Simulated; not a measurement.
The parent structure is InHO2 (space group Pmn2_1, No. 31; a = 3.2918 Å, b = 4.5634 Å, c = 5.2942 Å).

Now apply this change: every lattice vector is stretched by 0.47 %; the atoms relax in the strained cell.

Levels (PAW): PBEsol (420 eV, scalar-relativistic without spin-orbit coupling); r2SCAN (500 eV, without spin-orbit coupling); HSE06 (420 eV, no SOC).

At the geometry relaxed with PBEsol, these levels gave the following band gaps, in shuffled order: (a) 1.89 eV, (b) 2.54 eV, (c) 3.51 eV.

### Question
Match each gap to its level.

### Answer
(a) PBEsol; (b) r2SCAN; (c) HSE06.

Single points use the geometry relaxed with PBEsol. Stability against distortions was not tested.
